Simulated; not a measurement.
For BeS (model structure, from the CsCl type, Pm-3m, No. 221), PBEsol (plane waves, PAW) gives:

* **lattice parameter a**: 2.893 Å
* **enthalpy of formation**: 0.318 eV/atom

### Question
What does PBE-D3(BJ) (plane waves, PAW) give for the same quantities?

### Answer

- lattice constant a: 2.875 Å (decreases by 0.6 %)
- formation enthalpy: 0.382 eV/atom (grows by 0.064 eV/atom)

Changes are worked out from the printed values.

Unless a cell is named, each level is at its own relaxed cell (PBEsol 12.11, PBE-D3(BJ) 11.89 Å³/atom).

The program's density-functional and Hartree–Fock values are scalar-relativistic unless marked +SOC, with PAW data made under PBE.

A model structure was made by putting elements into a prototype or built by hand; it is no filed structure, need not be a known phase, and can be a saddle point held by its symmetry.
